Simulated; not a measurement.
This concerns the formation energy of YSi2 (P6/mmm) from the elements. Reaction: Y (hcp) + 2 Si (diamond) → YSi2 (P6/mmm). The sign is products less reactants. The value is per atom of the solid.

YSi2 (P6/mmm), 3 atoms in the cell, k-point mesh 8×12×12 on the run's own vectors.
```
CELL_PARAMETERS angstrom
      0.00000     0.00000     3.96243
      4.09998     0.00000     0.00000
     -2.04999     3.55069     0.00000
ATOMIC_POSITIONS crystal
  Y  0.00000 0.00000 0.00000
  Si 0.50000 0.33333 0.66667
  Si 0.50000 0.66667 0.33333
```

Y (hcp, P6₃/mmc), 2 atoms in the cell, k-point mesh 24×24×10 on the run's own vectors. Conventional cell: a = 3.652 Å, b = 3.652 Å, c = 5.700 Å, α = 90.00°, β = 90.00°, γ = 120.00°.

Si (diamond, Fd-3m), 2 atoms in the cell, k-point mesh 10×10×10 on the run's own vectors. Conventional cell: a = 5.470 Å, b = 5.470 Å, c = 5.470 Å, α = 90.00°, β = 90.00°, γ = 90.00°.

Computed with an electronic-structure code (plane waves, PAW), the program's default PAW set, cutoff 420 eV. The structures are at rest with PBE. Neutral cells; Fermi-Dirac smearing of at most 0.10 eV in the solids, energies taken to zero width. A dispersion term (D3(BJ), or D4 for r2SCAN) was computed beside these levels and is taken off wherever the name lacks it. Static lattices, no vibrational contributions.

Problem. Estimate the value that PBE returns for this input.

Solution. -0.54 eV/atom, for Y (hcp) + 2 Si (diamond) → YSi2 (P6/mmm).

The program is a quantum-chemistry and plane-wave code.
